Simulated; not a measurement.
**By hand: formation energy of the neutral Ti_Si in Si3N4 (Fd-3m)**

We look at the formation energy of the neutral Ti_Si in Si3N4 (Fd-3m). Reaction: Ti (hcp) + 8 Si3N4 (Fd-3m) → cell A + Si (diamond).

A: a supercell of 56 sites of Si3N4 (Fd-3m) with Ti on a Si site (6 N at 2.00 Å); the host is the spinel form (γ-Si3N4), a high-pressure phase, and Ti takes its octahedral site; spin state with PBE: run without spin.

Method: PAW, neutral cells at 0 K with nuclei at rest, on structures from PBE. The program runs with its default PAW set. Other levels take these structures. The lattices are those relaxed with PBE, so at other levels the solids can be strained, which adds to the spread. Larger cells are relaxed from a start prepared with the learned potential CHGNet, on a coarser mesh till forces fall under 0.03 eV/Å, which some starts already meet. A dispersion term (D3(BJ), or D4 for r2SCAN) was computed beside these levels and is taken off wherever the name lacks it. Mesh and cell size may move defect energies by 0.1 eV or more. The value holds for the reservoirs listed; other chemical potentials shift it. Cell A has symmetry R-3m and got no random move, so less symmetric positions, which may lie lower, weren't tried.

Total energies of the cells in eV, at zero smearing width. They compare only within one column; the weights balance every element.

```
cell            atoms  weight        r2SCAN    PBE+D3(BJ)
--------------  -----  ------  ------------  ------------
A: Si3N4:Ti_Si     56      +1  -29579.49016  -29480.75365
Si (diamond)        2    +1/2   -1278.13039   -1272.23499
Ti (hcp)            2    −1/2   -5008.73695   -5000.53140
Si3N4 (Fd-3m)      56      −1  -27714.15465  -27616.95337
```

r2SCAN: (-29579.49016) + 1/2 × (-1278.13039) − 1/2 × (-5008.73695) − (-27714.15465) = -0.032 eV.

PBE+D3(BJ): (-29480.75365) + 1/2 × (-1272.23499) − 1/2 × (-5000.53140) − (-27616.95337) = 0.348 eV.

What follows from the r2SCAN value: The value above is the Si-rich limit, with Si (diamond) as reservoir. The host forms with -1.12 eV/atom at this level, so before it gives way to its other element Δμ(Si) can go down to -1.12 × 7/3 = -2.61 eV (other compounds may narrow the range). The defect releases 1 Si, so the Si-poor limit is -0.03 + 1 × (-2.61) = -2.64 eV. This keeps Ti at the level of its metal, which can't last beside N2: TiN would form, which lowers the chemical potential of Ti and raises the formation energy above this formal limit.
